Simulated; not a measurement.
The reference is CdS in the zinc blende structure (space group F-43m, No. 216).

```
CELL_PARAMETERS angstrom
      0.00000     2.96333     2.96333
      2.96333     0.00000     2.96333
      2.96333     2.96333     0.00000
ATOMIC_POSITIONS crystal
  Cd 0.00000 0.00000 0.00000
  S  0.25000 0.25000 0.25000
```

Cartesian axes are those of the cell as printed.

Level of theory: PBE (plane waves to 420 eV, PAW, without spin-orbit coupling).

Before the change:

The valence-band top at Γ is 0.00, 0.00, 0.00 eV, the electron mass is 0.12 mₑ (at Γ) and the pressure comes out as 0.00 GPa.

The change: tensile biaxial strain of 3.00 % in the plane normal to [001], as in epitaxy on a mismatched substrate; the out-of-plane cell vector and the atoms relax.

**Question.** How does this affect the valence-band top at Γ?

**Answer.** The valence-band top at Γ (three highest levels, from the VBM) becomes 0.00, -0.19, -0.19 eV (base: 0.00, 0.00, 0.00 eV).

**Question.** What does the calculation give for the electron mass after the change?

**Answer.** The electron mass goes from 0.12 mₑ (at Γ) to 0.11 mₑ out of plane, 0.12 mₑ in plane (at Γ).

**Question.** What does the calculation give for the pressure after the change?

**Answer.** The pressure (mean of the normal stresses, compression positive) goes from zero to -0.88 GPa.

The levels and masses belong to the bands next to the band gap. Effective masses come from finite differences of ±0.01 Å⁻¹. No phonon test of stability was made.

The program is a code for electronic structure.
